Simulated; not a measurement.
## Step by step: reaction energy

This concerns the reaction energy. Reaction: 3/5 Li(BN)8 (C2/m) + Li (bcc) → 8/5 Li(BN)3 (P-62m). Negative: the products are lower in energy.

Li(BN)3 (P-62m), 14 atoms in the cell; this is a structure built by hand that this text hasn't matched to a measured one; metallic (partly filled levels) with PBE. Conventional cell: a = b = 4.4039 Å, c = 7.2015 Å, α = β = 90.00°, γ = 120.00°.

Li(BN)8 (C2/m), 17 atoms in the cell; this is a structure built by hand that this text hasn't matched to a measured one; metallic (partly filled levels) with PBE. Conventional cell: a = 8.7226 Å, b = 5.0382 Å, c = 6.5976 Å, α = γ = 90.00°, β = 102.36°.

The program with PAW potentials; structures come from PBE+D3(BJ) relaxations, nuclei static, no net charge. The program runs with its default PAW set. Other levels take these structures. The lattices are those relaxed with PBE+D3(BJ), so at other levels the solids can be strained, which adds to the spread. Larger cells are relaxed on a coarser mesh till forces fall under 0.03 eV/Å, which some starts already meet.

Total energies of the cells in eV, at zero smearing width. They compare only within one column; the weights balance every element.

```csv
cell,atoms,weight,PBE+D3(BJ),PBEsol
Li(BN)3 (P-62m),14,+4/3,-3663.38555,-3606.29866
Li(BN)8 (C2/m),17,−1,-4545.18798,-4472.16002
Li (bcc),1,−5/3,-204.86466,-202.98910
```

PBE+D3(BJ): 4/3 × (-3663.38555) − (-4545.18798) − 5/3 × (-204.86466) = 2.115 eV; dividing by 1.6667 gives 1.27 eV.

PBEsol: 4/3 × (-3606.29866) − (-4472.16002) − 5/3 × (-202.98910) = 2.077 eV; dividing by 1.6667 gives 1.25 eV.

What follows from the PBE+D3(BJ) value: Per mole of the reaction as written, 1.269 eV × 96.485 = 122.4 kJ.
